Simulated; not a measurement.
(SrTiO3)5/(PbTiO3)1 cubic perovskite (001) superlattice on SrTiO3 (PbTiO3 held in this type, which need not be the stable form; untilted and non-polar, as the cell's symmetry holds it, where a distortion can lie lower)

A (001) superlattice of 5 unit cells of SrTiO3 and 1 of PbTiO3 (both in the cubic perovskite type), in-plane lattice that of SrTiO3; the cell holds Sr5O18Ti6Pb1 (PbTiO3 held in this type, which need not be the stable form; untilted and non-polar, as the cell's symmetry holds it, where a distortion can lie lower).

All values below come from PBE (plane waves to 420 eV, PAW). Scalar-relativistic, without spin–orbit coupling; the runs are not spin-polarised; with elements this heavy it can move edges by tenths of an eV. Its k-point mesh 6×6×1, Fermi–Dirac width 0.01 eV.

| Property | Value |
|---|---|
| period | 23.67 Å |
| in-plane lattice vector | 3.936 Å |
| strain of bulk PbTiO3 held on this lattice, in plane and along the normal | -0.76 %, then +0.65 % |
| PBE gap of the superlattice over the mesh and listed points off it | 1.85 eV |

```xyz
30
Lattice="3.9365 0.0000 0.0000 0.0000 3.9365 0.0000 0.0000 0.0000 23.6746" Properties=species:S:1:pos:R:3 pbc="T T T"
Sr     0.0000     0.0000     0.0021
O      1.9682     1.9682     0.0016
Ti     1.9682     1.9682     1.9704
O      1.9682     0.0000     1.9709
O      0.0000     1.9682     1.9709
Sr     0.0000     0.0000     3.9379
O      1.9682     1.9682     3.9381
Ti     1.9682     1.9682     5.9064
O      1.9682     0.0000     5.9064
O      0.0000     1.9682     5.9064
Sr     0.0000     0.0000     7.8745
O      1.9682     1.9682     7.8745
Ti     1.9682     1.9682     9.8427
O      1.9682     0.0000     9.8427
O      0.0000     1.9682     9.8427
Sr     0.0000     0.0000    11.8112
O      1.9682     1.9682    11.8110
Ti     1.9682     1.9682    13.7786
O      1.9682     0.0000    13.7782
O      0.0000     1.9682    13.7782
Sr     0.0000     0.0000    15.7470
O      1.9682     1.9682    15.7475
Ti     1.9682     1.9682    17.7132
O      1.9682     0.0000    17.6853
O      0.0000     1.9682    17.6853
Pb     0.0000     0.0000    19.7118
O      1.9682     1.9682    19.7118
Ti     1.9682     1.9682    21.7104
O      1.9682     0.0000    21.7384
O      0.0000     1.9682    21.7384
```
